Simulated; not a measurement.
Structures of equal composition on the (115) surface of silicon: 2 pairs of surface atoms bonded, C on one of 6 surface atoms, H on every dangling bond; 2 pairs of surface atoms bonded, C on one of 6 atoms under the surface, H on every dangling bond. The slabs share one bottom face, and each structure is named by its start. These are constructed structures in small cells; real faces may alloy, dewet or reconstruct in larger ones, and not all known structures of the face are among them. Slabs of about 16 Å in 2x1 cells with one C atom each (so one C per two 1x1 cells), Fermi-Dirac smearing of 0.025 eV. Bottom of the slabs: built like the top, H on every dangling bond, free. Relaxed from the named starts with such symmetry as they have, on meshes of like density; energies extrapolated to zero smearing; spin only where a row says so; no spin-orbit coupling, no U. Brackets mark spin-polarised runs, whose order is one that fits the cell. Where a second, spin-polarised start was run, the lower counts.

Calculation: PBE (plane waves to 420 eV, PAW).

### Question
Rank these by energy per 1x1 cell (lowest first), as PBE gives it.

### Answer
2 pairs of surface atoms bonded, C on one of 6 surface atoms, H on every dangling bond (0.000 eV, gap 1.20 eV on the mesh), 2 pairs of surface atoms bonded, C on one of 6 atoms under the surface, H on every dangling bond (0.564 eV, gap 1.03 eV on the mesh)
